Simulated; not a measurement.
Base system: V₃Ge in the A15 (Cr3Si type) structure (space group Pm-3n, No. 223).

```
CELL_PARAMETERS angstrom
      4.70453     0.00000     0.00000
      0.00000     4.70453     0.00000
      0.00000     0.00000     4.70453
ATOMIC_POSITIONS crystal
  V  0.50000 0.25000 0.00000
  V  0.50000 0.75000 0.00000
  V  0.25000 0.00000 0.50000
  V  0.75000 0.00000 0.50000
  V  0.00000 0.50000 0.25000
  V  0.00000 0.50000 0.75000
  Ge 0.50000 0.50000 0.50000
  Ge 0.00000 0.00000 0.00000
```

Calculations: PBEsol (PAW; 420 eV plane waves; without spin-orbit coupling).

Before the change:

| Item | Value |
|---|---|
| Lattice parameter a | 4.705 Å |

The change: a hydrostatic pressure of 10 GPa.

Predict the new lattice parameter a.

The lattice parameter a drops by 0.071 Å, from 4.705 Å to 4.634 Å.

Load acts through the strain it causes; cell and atoms are relaxed under it. Stability against distortions was not tested. Competing high-pressure phases were not computed. Starting moments died away, wholly or in part, for the base; another magnetic solution may exist. All final runs are without spin polarisation.
